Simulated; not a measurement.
Bond-angle distributions (per cent of the angles at each element, bins of 10°) of a relaxed model of amorphous In₂₄O₃₉Lu₂ at 6.91 g/cm³. All values below come from PBE, scalar-relativistic without spin-orbit coupling (plane waves to 420 eV, PAW).

The cell was made by melting and quenching with the CHGNet potential and then relaxed with DFT. O atoms were pushed apart under 1.9 Å during the dynamics, to hinder bonds among them. The hot cell started wider than the set density and was brought back towards it in steps. It is the lowest in DFT energy of 2 quenches. It is a model cell: composition and starting density were chosen by hand, and all elements were melted together. No dispersion term was used. Its density started from a set value of 6.73 and ended at 6.91 g/cm³. The quench (nominally 280 K/ps over its main leg) was far faster than any real one, so the model tends to hold more defects than a real film. A cell of this size samples the disorder only roughly. Volume and shape were free in the relaxation. Stress components on the final sampling reach 0.9 GPa. Cycles of charging lowered its energy after that relaxation.

Neighbours within In-In 3.12 Å, In-O 2.68 Å, In-Lu 3.62 Å, O-O 1.58 Å, O-Lu 2.78 Å, Lu-Lu 4.11 Å count as bonded. Two cations that share two anions don't count as bonded, nor two that share one unless they lie closer than In-In 3.04 Å, In-Lu 3.52 Å, Lu-Lu 4.00 Å.

```json
[
 {"angle (°)": "50-60", "at In": "0", "at O": "0", "at Lu": "0"},
 {"angle (°)": "60-70", "at In": "0", "at O": "0", "at Lu": "0"},
 {"angle (°)": "70-80", "at In": "23", "at O": "0", "at Lu": "33"},
 {"angle (°)": "80-90", "at In": "19", "at O": "2", "at Lu": "11"},
 {"angle (°)": "90-100", "at In": "12", "at O": "26", "at Lu": "11"},
 {"angle (°)": "100-110", "at In": "12", "at O": "33", "at Lu": "14"},
 {"angle (°)": "110-120", "at In": "9", "at O": "14", "at Lu": "11"},
 {"angle (°)": "120-130", "at In": "4", "at O": "14", "at Lu": "3"},
 {"angle (°)": "130-140", "at In": "4", "at O": "7", "at Lu": "0"},
 {"angle (°)": "140-150", "at In": "3", "at O": "3", "at Lu": "0"},
 {"angle (°)": "150-160", "at In": "4", "at O": "0", "at Lu": "3"},
 {"angle (°)": "160-170", "at In": "6", "at O": "0", "at Lu": "11"},
 {"angle (°)": "170-180", "at In": "2", "at O": "0", "at Lu": "3"}
]
```

They go with these counts of neighbours within the cut-offs, cation contacts included: In mean 5.6, most often 6; O mean 3.8, most often 4; Lu mean 6.5 (over only two atoms, which differ in their count).
